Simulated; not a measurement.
Amorphous alumina (Al₂₄O₃₆), 60 atoms at 2.88 g/cm³, one PBE-relaxed geometry, zone centre. Methods: PBE, scalar-relativistic without spin-orbit coupling; r2SCAN, scalar-relativistic without spin-orbit coupling; HSE06, scalar-relativistic without spin-orbit coupling; PBE0, scalar-relativistic without spin-orbit coupling. Plane waves to 420 eV (r2SCAN 500 eV); exact exchange is cut at the cell's faces. At PBE the levels at the filled edge of the gap are localised (band-tail or defect states), and the nearest spread-out levels lie 4.0 eV apart at the zone centre. All rungs ran without spin polarisation.

Preparation: random packing, a CHGNet melt and quench, and a DFT relaxation. O atoms were pushed apart under 1.9 Å during the dynamics, to hinder bonds among them. The hot cell started wider than the set density and was brought back towards it in steps. It is the lowest in DFT energy of 2 quenches. It is a model cell: composition and starting density were chosen by hand, and all elements were melted together. No dispersion term was used. A short ab initio anneal came between quench and relaxation. Its density started from a set value of 2.97 and ended at 2.88 g/cm³. The simulated quench (nominally 280 K/ps over its main leg) is rapid and tends to freeze in more defects than a deposited or slowly cooled glass has. One small periodic cell is one sample of the glass; other quenches scatter about these values. Volume and shape were free in the relaxation.

The relaxation ran on the zone centre alone. At PBE the level gap is 3.62 eV on a 2×2×2 Γ-centred mesh, and the spacing at the zone centre alone 3.62 eV.

**Question.** What zone-centre spacing does r2SCAN give, roughly?

**Answer.** 4.21 eV (+0.59 eV against PBE).

**Question.** What zone-centre spacing does HSE06 give, roughly?

**Answer.** 5.30 eV (+1.68 eV against PBE).

**Question.** What zone-centre spacing does PBE0 give, roughly?

**Answer.** 6.05 eV (+2.44 eV against PBE).

The highest filled and the lowest empty state spread over these numbers of atoms (participation numbers): PBE: 6.3 and 50.4; r2SCAN: 6.2 and 49.4; HSE06: 6.9 and 49.5; PBE0: 7.0 and 49.6.
